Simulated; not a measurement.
# bcc Mo (0 0 1) on antifluorite Mg2Si (0 0 1) (film strained to the substrate, started from cuts of the bulks and a machine-learned relaxation; slabs Mg12Si5 and Mo12, which can lie off the formulas)

A periodic stack without vacuum, bcc Mo (0 0 1) on antifluorite Mg2Si (0 0 1) (film strained to the substrate, started from cuts of the bulks and a machine-learned relaxation; slabs Mg12Si5 and Mo12, which can lie off the formulas): substrate slab Mg12Si5, film Mo12, surface cells [[1, 0], [1, 1]] and [[-1, 1], [-1, -1]], film strained by +0.7 and +0.7 %, outermost planes Mg/Mg and Mo/Mo as cut, which need not be the usual terminations and can put a slab off its formula.

The start was prepared with a machine-learned potential, and the result is one local minimum, with the in-plane cell held and forces under 0.04 eV/Å; the film can end far from its bulk form.

Level of theory: PBE (plane waves to 420 eV, PAW). Spin–orbit coupling is left out; the runs are not spin-polarised; PBE gaps are too small against experiment. Its k-point mesh 7×7×1, Fermi–Dirac width 0.05 eV.

The interface area comes out as 20.3 Å². The period comes out as 27.17 Å. The heights between the nearest atoms of the two slabs at the two interfaces is 1.79 and 1.79 Å and the Mg–Mo contacts across the interfaces within 1.22 times the sum of covalent radii comes out as 20, mean 2.98 Å. The hole barrier (PBE) is 0.12 eV and the electron barrier (PBE) is 0.09 eV. Both rest on lining up the bulk bands of Mg2Si with a slab only five Si layers thick, so values this small are rough, and which of the two is larger isn't settled.

```
CELL_PARAMETERS angstrom
      4.49918    -0.00015    -0.17833
     -0.00034     4.49931    -0.08868
     -1.17562     0.53364    27.23233
ATOMIC_POSITIONS crystal
  Mg 0.34408 0.93760 0.14294
  Mg 0.84446 0.43740 0.14287
  Mg 0.78547 0.43755 0.02698
  Mg 0.28473 0.93754 0.02702
  Mg 0.46117 0.93770 0.37747
  Mg 0.96101 0.43783 0.37748
  Mg 0.90244 0.43727 0.26044
  Mg 0.40252 0.93735 0.26042
  Mg 0.57637 0.93739 0.61089
  Mg 0.07703 0.43731 0.61092
  Mg 0.02003 0.43768 0.49507
  Mg 0.51991 0.93758 0.49499
  Si 0.87343 0.93741 0.20176
  Si 0.31488 0.43758 0.08448
  Si 0.99034 0.93767 0.43616
  Si 0.43170 0.43751 0.31895
  Si 0.54883 0.43754 0.55344
  Mo 0.13621 0.43753 0.73089
  Mo 0.63553 0.93714 0.73102
  Mo 0.11153 0.93764 0.68085
  Mo 0.61004 0.43722 0.67683
  Mo 0.19374 0.43765 0.84711
  Mo 0.69287 0.93717 0.84651
  Mo 0.16558 0.93768 0.79140
  Mo 0.66601 0.43718 0.79080
  Mo 0.25278 0.43783 0.96108
  Mo 0.74981 0.93752 0.95705
  Mo 0.22338 0.93774 0.90688
  Mo 0.72410 0.43736 0.90702
```
